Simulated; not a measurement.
Given:

```yaml
crystal:
  lattice:
    - [0.00000, 3.23683, 2.15792]
    - [1.25171, 0.00000, 2.15792]
    - [1.25171, 3.23683, 0.00000]
  atoms:
    - { symbol: B, position: [0.00025, 0.00025, 0.99975] }
    - { symbol: N, position: [0.66645, 0.66645, 0.33355] }
```

Calculation: PBEsol+D3BJ, rigid bands (plane waves, PAW, scalar-relativistic). Condition of this run: uniaxial stress zz = 2 GPa (compression positive) (the target of the relaxation). Cell: cell and atoms relaxed with PBEsol+d3bj, then loaded as said.

What conductivity effective mass do dilute holes have at 300 K?

0.83 (x), 1.80 (y), 0.67 (z) mₑ.

What conductivity effective mass do dilute electrons have at 300 K?

2.4 (x), 0.75 (y), 0.22 (z) mₑ.

And the band gap?

3.27 eV at this level; semilocal functionals usually fall short of the measured gap.

Rigid bands, one relaxation time for all states, no polarons. Spin-orbit coupling is left out. Geometry: cell and atoms relaxed with PBEsol+D3(BJ).

PBEsol with a dispersion correction tends to overbind, so the sheets can lie too close together, which in layered crystals usually narrows the gap.

The crystal is BN in flat sheets stacked along y, loaded within the sheets (space group Fmm2). Neighbouring sheets are shifted by half an in-plane lattice vector, a hypothetical stacking held by symmetry, so the gap and masses aren't those of ordinary hexagonal BN.
